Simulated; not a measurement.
Consider this model of amorphous Si$_{24}$O$_{47}$F$_{2}$. The frame is taken from the quench, at a set temperature of 300 K (mean kinetic temperature of the stretch 346 K), run with the CHGNet potential and a short-range wall. O and F atoms were pushed apart under 1.9 Å during the dynamics, to hinder bonds among them. The volume is set by the preparation, not predicted. It is a model cell: composition and starting density were chosen by hand, and all elements were melted together. The stretch lasted under a few ps.

```
F2O47Si24
1.0
   10.40668     0.00000     0.00000
    0.00000    10.40668     0.00000
    0.00000     0.00000    10.40668
Si O F
24 47 2
Cartesian
  7.34319   4.29266   8.06516
  3.32762   7.05567   0.97364
  3.72682   1.75235   0.66030
 10.21721   3.23429   8.16416
  0.80604   8.18602   9.69735
 10.37056   0.79569   6.13861
  8.89178   7.02591   3.86938
  6.88652   1.89774   3.62623
  6.02263   6.76588   9.69968
  1.97815   4.58890   6.79227
  7.84236   9.70400   5.26446
  4.14048   5.85009   5.37934
  1.44709   6.76614   4.90077
  8.68982   7.53429   0.89124
  1.75087   2.47892   4.49906
  9.49446  10.34821   0.42969
  6.91923   4.67427   4.90767
  6.65368   0.83351   0.85244
  2.32605   4.08138   1.88539
  4.53860   9.58624   2.16899
  4.26617   0.93536   4.47126
  0.85598   2.08127   0.35649
  5.27076   8.33586   6.90858
  2.18115   8.99443   6.98815
  4.66169   6.56409   0.17241
  0.11808   6.89947   4.03404
  8.99368   4.29011   8.25462
  1.01966   5.59229   5.99711
  5.29303   2.16005   3.99838
  1.24322   4.12706   8.11302
  3.83674   9.10974   7.18279
  2.83562   1.31249   4.03706
  1.82968   8.16839   5.59484
  2.19606   3.22019   5.83573
  8.69706   6.72876   2.31235
  7.11195   1.87519   2.01662
  2.84947   6.12261   4.37060
  6.97101   4.48875   6.55870
  0.31643   9.73190   9.93604
  3.96478   8.10284   2.02125
  6.01552   9.89543   1.48816
  3.53115   0.30579   1.53104
  4.61674   9.88351   3.79159
 10.27920   2.33494   9.49921
  6.62912   9.17330   6.26531
  2.62590   5.71218   1.73675
  8.38758   8.53175   4.25861
  2.34892   1.68719  10.13573
  0.42297   1.55957   4.70003
  2.12354   7.84873   0.18580
  0.03669   1.04887   1.32869
  4.93155   7.21899   5.83845
  7.35309   0.52288   4.32543
  8.06246   0.57080  10.40146
  5.78996   7.82688   8.46409
  1.23308   0.08143   6.79106
  5.30328   1.64015   0.11837
  7.86761   5.94157   4.69371
  1.70794   3.67402   3.39740
  9.05303   9.10255   1.37598
  7.49327   3.31455   4.18954
  3.61381   3.17460   1.50114
  9.01931  10.31324   6.09576
  9.94168   7.22553  10.13623
  6.59653   5.39822   9.07531
  3.50487   5.19085   6.84172
  1.03259   3.56728   1.03145
  1.32290   8.22929   8.13355
  9.95024   2.18310   6.93491
  5.25689   4.96449   4.57437
  7.23721   7.36264   0.17469
  6.80827   2.84083   8.47379
  4.39997   0.79336   6.04497
```

Computed with PBE, scalar-relativistic without spin-orbit coupling (plane waves to 420 eV, PAW). Sampling: the zone centre alone; Fermi-Dirac width 0.02 eV; no spin polarisation.

Problem. What static pressure (without the ions' kinetic part) does the frame have on this sampling and cutoff?

Solution. -1.96 GPa

Problem. Give the DFT forces beside those of the CHGNet potential, and the mean absolute difference of the components.

Solution. 
```
atom     Fx     Fy     Fz  Fx CHGNet  Fy CHGNet  Fz CHGNet
----  -----  -----  -----  ---------  ---------  ---------
Si1    0.37   0.11   2.03       0.71       0.67       1.90
Si2   -0.91  -1.60   0.29      -1.04      -1.56       0.50
Si3    0.58  -1.54   0.52       0.41      -1.36       0.38
Si4    0.36  -0.34  -0.32       0.36      -0.28      -0.31
Si5   -0.05   0.38  -0.04       0.02       0.48      -0.12
Si6    0.30   2.63  -0.82       0.20       2.50      -0.75
Si7   -0.79  -0.35   1.16      -0.77      -0.17       1.25
Si8   -0.95   1.12   0.42      -0.77       1.02       0.33
Si9    0.02   0.46  -1.30       0.05       0.59      -1.13
Si10   1.19  -1.64  -2.26       1.08      -1.57      -2.07
Si11  -2.30  -1.17  -0.65      -2.26      -1.25      -0.60
Si12   0.04  -0.17   0.79      -0.02      -0.29       0.72
Si13  -0.08  -1.33   1.87      -0.07      -1.18       1.59
Si14   1.06   1.10  -0.60       1.00       1.13      -0.62
Si15   0.01  -0.53  -0.74      -0.07      -0.42      -0.72
Si16   1.56   0.48   1.96       1.64       0.56       1.60
Si17  -1.37  -0.79   1.24      -1.46      -0.76       1.18
Si18  -0.85   1.47  -1.01      -0.85       1.42      -1.02
Si19  -1.28   0.68   1.33      -1.35       0.72       1.34
Si20  -0.15   1.69   0.50      -0.12       1.37       0.43
Si21   2.71   0.02   0.00       2.52       0.03      -0.58
Si22   0.11   1.16  -0.48      -0.02       1.07      -0.42
Si23   2.18   0.99   1.80       2.26       1.13       1.88
Si24  -1.43   1.39  -1.27      -1.43       1.42      -1.16
O25   -0.10  -0.25  -0.76      -0.11      -0.26      -0.80
O26   -0.86   0.23  -0.51      -1.02       0.14      -0.43
O27   -1.11   0.40   0.03      -1.21       0.34      -0.02
O28   -0.85   1.25  -0.10      -0.83       1.28      -0.13
O29   -0.21  -1.71  -0.06      -0.26      -1.68       0.09
O30   -1.22  -0.85   1.17      -1.22      -0.90       1.14
O31   -1.63  -0.03   0.35      -1.41       0.02       0.24
O32   -2.56   1.33  -0.18      -2.50       1.28      -0.16
O33    0.39   0.95   0.62       0.37       0.98       0.66
O34    0.15   0.61   1.55       0.21       0.54       1.54
O35   -0.32  -0.37  -1.84      -0.28      -0.43      -1.82
O36    0.30  -0.14   0.43       0.24      -0.11       0.50
O37    1.24   0.40  -0.07       1.35       0.41       0.08
O38   -0.61   0.34  -2.01      -0.62       0.22      -1.97
O39   -0.75   0.20  -0.76      -0.68       0.04      -0.64
O40   -0.04  -0.08   0.46       0.01       0.02       0.39
O41   -0.15  -1.11   0.17      -0.11      -0.91       0.13
O42    0.21   0.77  -0.45       0.20       0.74      -0.50
O43    0.24   0.02  -0.15       0.29       0.06      -0.09
O44   -0.15  -0.41   0.11      -0.08      -0.35       0.05
O45   -1.07  -0.45   0.38      -1.15      -0.44       0.34
O46    0.44   0.01  -0.91       0.55      -0.01      -1.05
O47    0.09  -0.57   0.39       0.06      -0.58       0.37
O48    0.64  -0.05   0.51       0.61      -0.08       0.56
O49   -0.88  -0.87   0.40      -0.82      -0.94       0.35
O50    0.70  -0.61   0.14       0.66      -0.60       0.05
O51   -0.70  -0.44  -0.91      -0.69      -0.51      -0.78
O52   -0.35  -1.36  -0.75      -0.44      -1.45      -0.77
O53   -0.07   0.40  -0.37      -0.10       0.45      -0.39
O54   -1.39   0.31  -0.54      -1.38       0.30      -0.48
O55   -0.83   0.46  -1.67      -0.91       0.35      -1.70
O56    2.40  -2.41   0.64       2.29      -2.42       0.62
O57    0.41  -0.65   0.19       0.45      -0.66       0.22
O58    1.79   1.66  -1.34       1.88       1.63      -1.36
O59    0.72   0.31  -0.91       0.75       0.27      -0.93
O60   -0.64  -1.38  -0.07      -0.63      -1.45      -0.04
O61    0.27   0.60   0.11       0.22       0.56       0.18
O62    0.58  -0.55  -0.26       0.59      -0.47      -0.25
O63    2.01   0.23   1.22       2.01       0.25       1.18
O64   -0.80  -0.06   0.80      -0.85      -0.17       0.91
O65    0.62  -1.69  -0.96       0.54      -1.76      -0.97
O66    0.64   0.81  -0.97       0.81       0.83      -1.06
O67    0.18   0.05  -0.51       0.20       0.11      -0.50
O68    0.22  -0.75   0.70       0.24      -0.68       0.66
O69    0.14   0.31   0.90       0.15       0.27       0.87
O70    1.35  -0.10   0.36       1.38      -0.07       0.43
O71    0.94   0.35   0.93       0.98       0.36       0.94
F72    0.12   0.27   0.13      -0.02      -0.07       0.21
F73    0.18   0.36  -0.03       0.23       0.25       0.54
```
(forces in eV/Å)
Mean absolute difference 0.076 eV/Å against an r.m.s. DFT component of 0.95 eV/Å.
